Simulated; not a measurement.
Surface: Si(111) 1x1 surface, 6 top atoms, 3 bilayers, bottom bilayer H-capped and fixed, every top atom capped by H; cell 11.5 x 6.6 Å; two neighbouring H replaced by OH; about 9 Å thick over its heavy atoms, 18 atoms held. The numbers are results of PBE-D3(BJ) (plane waves to 420 eV, PAW), not measurements. k mesh 1 x 2 x 1. The slab states were run without spin polarisation. No Hubbard U. Slab thickness, cell and mesh are as stated and are not converged limits. Electronic energies at 0 K: ends relaxed, saddle points by climbing-image NEB or a search from the band's top, no zero-point energy. The relaxed ends are local minima reached from one prepared geometry each.

Step: the surface fragment of TiCl4 exchanges a second ligand with a neighbouring O-H group, starting from the surface left by an earlier step (TiCl4 exchanges a ligand with a surface O-H group and HCl forms), after HCl has left.

Top of the path, atoms near the reaction:

```
atom    x (Å)  y (Å)   z (Å)
------  -----  -----  ------
Si(1)   2.013  3.382   9.478
O(46)   5.170  3.297  11.067
O(48)   2.362  3.514  11.127
H(49)   1.666  4.082  12.098
Ti(a0)  3.932  3.601  12.330
Cl(a2)  3.919  1.809  13.575
Cl(a3)  1.652  4.686  13.423
Cl(a4)  4.989  5.220  13.406
```

A partial Hessian moves only the atoms 1, 46, 48, 49, a0, a2, a3, a4; the rest stay at rest.

Problem. What modes does it give at the top, and is this a first-order saddle within these atoms?

Solution. 355i, 19, 32, 54, 72, 82, 100, 120, 135, 172, 188, 254, 302, 368, 378, 398, 412, 430, 469, 675, 756, 821, 859, 1379 cm^-1. One clearly imaginary mode, so it is.

Problem. At the start the same atoms give 14, 23, 36, 65, 69, 86, 88, 113, 114, 163, 217, 234, 238, 258, 325, 381, 389, 411, 462, 476, 769, 881, 912, 3586 cm^-1. What is the zero-point correction to the barrier?

Solution. Zero-point correction -0.11 eV, half the sum of the real modes at the top less that at the start, which turns the barrier of 0.76 eV into 0.64 eV.
